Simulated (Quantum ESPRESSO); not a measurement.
Input and output of a self-consistent single point for Ca₂Nb₂O₆F (Fd-3m, 22 atoms in the cell) (Quantum ESPRESSO).

Computed with LDA (PZ), GBRV 1.5 ultrasoft (LDA) pseudopotentials (plane waves; Quantum ESPRESSO).

```yaml
crystal:
  lattice:
    - [0.00000, 5.33166, 5.33166]
    - [5.33166, 0.00000, 5.33166]
    - [5.33166, 5.33166, 0.00000]
  atoms:
    - { symbol: F, position: [0.50000, 0.50000, 0.50000] }
    - { symbol: F, position: [0.75000, 0.75000, 0.75000] }
    - { symbol: O, position: [0.81790, 0.18210, 0.18210] }
    - { symbol: O, position: [0.43210, 0.06790, 0.43210] }
    - { symbol: O, position: [0.18210, 0.81790, 0.81790] }
    - { symbol: O, position: [0.06790, 0.43210, 0.06790] }
    - { symbol: O, position: [0.18210, 0.81790, 0.18210] }
    - { symbol: O, position: [0.43210, 0.43210, 0.06790] }
    - { symbol: O, position: [0.81790, 0.18210, 0.81790] }
    - { symbol: O, position: [0.06790, 0.06790, 0.43210] }
    - { symbol: O, position: [0.43210, 0.06790, 0.06790] }
    - { symbol: O, position: [0.18210, 0.18210, 0.81790] }
    - { symbol: O, position: [0.06790, 0.43210, 0.43210] }
    - { symbol: O, position: [0.81790, 0.81790, 0.18210] }
    - { symbol: Nb, position: [0.12500, 0.12500, 0.12500] }
    - { symbol: Nb, position: [0.62500, 0.12500, 0.12500] }
    - { symbol: Nb, position: [0.12500, 0.12500, 0.62500] }
    - { symbol: Nb, position: [0.12500, 0.62500, 0.12500] }
    - { symbol: Ca, position: [0.62500, 0.62500, 0.62500] }
    - { symbol: Ca, position: [0.12500, 0.62500, 0.62500] }
    - { symbol: Ca, position: [0.62500, 0.62500, 0.12500] }
    - { symbol: Ca, position: [0.62500, 0.12500, 0.62500] }
```

Reference input (self-consistent single point, DFT, LDA (PZ), plane waves, GBRV 1.5 ultrasoft (LDA) pseudopotentials): ecutwfc = 40 Ry; ecutrho = 320 Ry; occupations = smearing; smearing = fd; degauss = 0.0099958 Ry; K_POINTS = automatic 4 4 4 0 0 0; conv_thr = 1e-10 Ry. This run's input differs from it in these lines:

```diff
@@ -16,4 +16,4 @@
   occupations = 'smearing'
-  smearing = 'fd'
-  degauss = 0.0099958
+  smearing = 'cold'
+  degauss = 0.0073499
 /
```

Output, abridged:

```
     Self-consistent Calculation

     iteration #  1     ecut=    40.00 Ry     beta= 0.70

     total energy              =   -1254.28138795 Ry
     estimated scf accuracy    <       9.11377739 Ry

     iteration #  2     ecut=    40.00 Ry     beta= 0.70

     total energy              =   -1251.62553837 Ry
     estimated scf accuracy    <      39.13969164 Ry

     iteration #  3     ecut=    40.00 Ry     beta= 0.70

     total energy              =   -1259.05649602 Ry
     estimated scf accuracy    <       1.32463594 Ry

   [... 9 blocks of this kind left out ...]

     iteration # 13     ecut=    40.00 Ry     beta= 0.70

     total energy              =   -1259.19298660 Ry
     estimated scf accuracy    <          2.7E-09 Ry

     iteration # 14     ecut=    40.00 Ry     beta= 0.70
     End of self-consistent calculation

     the Fermi energy is    11.2090 ev

!    total energy              =   -1259.19298660 Ry
     estimated scf accuracy    <          3.9E-11 Ry
     smearing contrib. (-TS)   =      -0.00460148 Ry
     internal energy E=F+TS    =   -1259.18838512 Ry

     convergence has been achieved in  14 iterations

     Forces acting on atoms (cartesian axes, Ry/au):

     atom    1 type  1   force =     0.00000000    0.00000000    0.00000000
     atom    2 type  1   force =     0.00000000   -0.00000000   -0.00000000
     atom    3 type  2   force =     0.06554343    0.00000000    0.00000000
     atom    4 type  2   force =     0.00000000    0.06554343    0.00000000
     atom    5 type  2   force =    -0.06554343    0.00000000    0.00000000
   [... lines left out ...]

     Total force =     0.227049     Total SCF correction =     0.000005

          total   stress  (Ry/bohr**3)                   (kbar)     P=      -54.77
  -0.00037229  -0.00000000   0.00000000          -54.77       -0.00        0.00
  -0.00000000  -0.00037229   0.00000000           -0.00      -54.77        0.00
   0.00000000   0.00000000  -0.00037229            0.00        0.00      -54.77

   JOB DONE.
```

The run converged in 14 iterations. Against the reference run the free energy rises by 19.6 meV/atom, the pressure stays at -5.48 GPa and the largest force goes from 1.699 to 1.685 eV/Å.

The starting cell comes from a database of published, mostly measured structures (it also holds non-ambient and calculated ones), without a prior relaxation at this level. Its lattice was rescaled by a random factor within 2.5 % of one. Spin polarisation is off. With a pressure of about -5 GPa the cell is away from its equilibrium volume at this level. Forces in this geometry exceed 1 eV/Å.

Cost on one core of a shared machine: roughly 7 min.
